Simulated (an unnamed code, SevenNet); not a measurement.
Sr2Sb (I4/mmm, No. 139): properties by level of theory

```json
[
 {"level (code)": "SevenNet-l3i5", "lattice constant a (Å)": "5.069", "c axis length (Å)": "17.925", "formation enthalpy (eV/atom)": "-0.852"},
 {"level (code)": "LDA (unnamed code)", "lattice constant a (Å)": "4.878", "c axis length (Å)": "17.417", "formation enthalpy (eV/atom)": "-0.933"},
 {"level (code)": "PBE (unnamed code)", "lattice constant a (Å)": "5.056", "c axis length (Å)": "17.836", "formation enthalpy (eV/atom)": "-0.866"},
 {"level (code)": "r²SCAN-D4 (unnamed code)", "lattice constant a (Å)": "5.025", "c axis length (Å)": "17.766", "formation enthalpy (eV/atom)": "-1.040"},
 {"level (code)": "r²SCAN+rVV10 (unnamed code)", "lattice constant a (Å)": "5.008", "c axis length (Å)": "17.743", "formation enthalpy (eV/atom)": "-1.060"}
]
```

The unnamed code's density-functional and Hartree–Fock values are scalar-relativistic unless marked +SOC, with PAW data made under PBE.

The unnamed code is an electronic-structure program.
